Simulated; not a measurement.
Adsorption energy and surface dipole of Cl on the 1x1 (0001) surface of hcp Co, ferromagnetic, one in a 2x1 cell, started at the site 'bridge Co-Co (span 2.5 Å)', worked from the runs' numbers; total energies count from the potentials' own zero.

These are PBE (plane waves to 420 eV, PAW) values and carry that method's errors.

Model: slab of 8 Co atoms plus the Cl, 6.0 Å thick at the start under the adsorbate (thin: gaps and levels are the slab's own), 7x14x1 mesh, Fermi-Dirac 0.1 eV, dipole correction, 4 atoms held, the rest relaxed; start symmetry kept, larger cells not searched; along the short cell edge the Cl atoms stand only 2.5 Å apart, so they repel each other strongly, and the energy and dipole are those of crowded Cl rows, not of a lone Cl; spin-polarised, no spin-orbit, no U, no dispersion correction. At the end it is bonded to 3 Co. In PBE it is, or lies within 0.03 eV of, the lowest of the starts that converged.

| quantity | value |
|---|---|
| slab with the adsorbate | -42086.720 eV |
| clean slab, same cell and mesh | -41006.349 eV |
| reference, ½ Cl2(g) | -1079.444 eV |
| area of the cell | 10.76 Å² |
| change of the step from the bottom to the top vacuum level | -0.339 eV |

**Question.** What is the adsorption energy against this reference?

**Answer.** E(slab + adsorbate) − E(slab) − E(reference) = -0.93 eV, so in this state the adsorbate is more stable than in the reference, at a coverage of 9.29 a nm².

**Question.** What dipole does adsorption add to the slab along the outward normal (Helmholtz relation, ε₀ = 0.005526 e/(V·Å))?

**Answer.** p = −ε₀·A·ΔV = 0.020 e·Å = 0.10 D; its positive end points to the vacuum, which lowers the vacuum level.
